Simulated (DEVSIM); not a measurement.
System: In0.49Ga0.51P p-i-n diode, at 400 K.

Layer 1 from the left is In0.49Ga0.51P, thickness (μm) 0.760, Na (cm⁻³) 2.3e17, τn (s) 2.8e-8, τp (s) 2.8e-8. Layer 2 from the left is In0.49Ga0.51P, thickness (μm) 0.920, Nd (cm⁻³) 8.8e11, τn (s) 2.8e-8, τp (s) 2.8e-8. Layer 3 from the left is In0.49Ga0.51P, thickness (μm) 3.10, Nd (cm⁻³) 2.5e17, τn (s) 2.8e-8, τp (s) 2.8e-8.

Left contact: ohmic. Right contact: ohmic. Voltage is applied to the left contact. Recombination: SRH at mid-gap, Auger. Mobility is constant in doping.

This is a model device: material constants are rounded textbook-type values typed into the input, and sizes, dopings and lifetimes were drawn at random. Values at 300 K; Nc and Nv go as T^1.5, mobilities as T to minus their exponent, the gap by Varshni's rule with the affinity fixed.

In0.49Ga0.51P: gap (eV) 1.89, affinity (eV) 4, permittivity 11.8, Nc (cm⁻³) 9e17, Nv (cm⁻³) 1.3e19, μn (cm²/Vs) 1500, μp (cm²/Vs) 80, T exponent of μn 1.66, T exponent of μp 2, Cn (cm⁶/s) 3e-30, Cp (cm⁶/s) 3e-30, Varshni α (eV/K) 0.0005, Varshni β (K) 250.

DEVSIM, 1D drift-diffusion, Boltzmann statistics, complete ionisation; no tunnelling, impact ionisation, image-force lowering or self-heating.

Task: What does the simulation give for the dark forward voltage at 1 A/cm², the potential step across the device at zero bias?

Result: dark forward voltage at 1 A/cm² 1.286 V; potential step across the device at zero bias 1.636 V.
